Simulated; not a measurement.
A bare Rh wire along [100], 25 atoms a period, relaxed period 3.698 Å, atoms relaxed at each strain.

| strain | energy (meV a period) | axial force (nN) |
|---|---|---|
| -0.015 | +47.1 | -2.72 |
| +0.015 | +47.4 | +2.71 |

Method: PBE (plane waves to 420 eV, PAW). Mesh 1×1×16. No spin polarisation, so a magnetic state wasn't tested. Periodic along z alone, with about 11 Å of vacuum beside it. An idealised model, cut from the bulk lattice. Symmetry and one short period hold its shape; lower forms weren't sought. Buckling under compression is shut out by symmetry and the short period. Energies are free energies at a Fermi–Dirac width of 0.05 eV, from the unstrained cell.

Largest distance between nuclei across the axis 10.6 Å.

Q: Work out the axial stiffness dF/dε in two ways, and what it means for a modulus.

A: From the forces: (+2.71 − (-2.72))/0.030 = 181 nN. From the energies: (E₊ + E₋)/(ε² c) = 0.0945 eV/(0.015² × 3.698 Å) = 113.6 eV/Å = 182 nN. The two agree to within 1 %. A modulus needs an area, which is a convention at this size: a disc as wide as the nuclei (10.6 Å) gives 205 GPa, one 2.5 Å wider 134 GPa.
